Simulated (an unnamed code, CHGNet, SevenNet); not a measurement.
# LaBr₃ (P6₃/m, No. 176): properties by level of theory

| level (code) | lattice constant a (Å) | c axis length (Å) |
|---|---|---|
| CHGNet 0.3.0 | 8.097 | 4.564 |
| SevenNet-l3i5 | 8.157 | 4.499 |
| PBEsol (unnamed code) | 7.923 | 4.452 |
| PBE-D3(BJ) (unnamed code) | 7.937 | 4.492 |
| HSE06 (unnamed code) | 8.071 | 4.505 |

The unnamed code's density-functional and Hartree–Fock values are scalar-relativistic unless marked +SOC, with PAW data made under PBE.

The computed numbers hold no vibrational or temperature effects.

The unnamed code is a program for electronic structure.
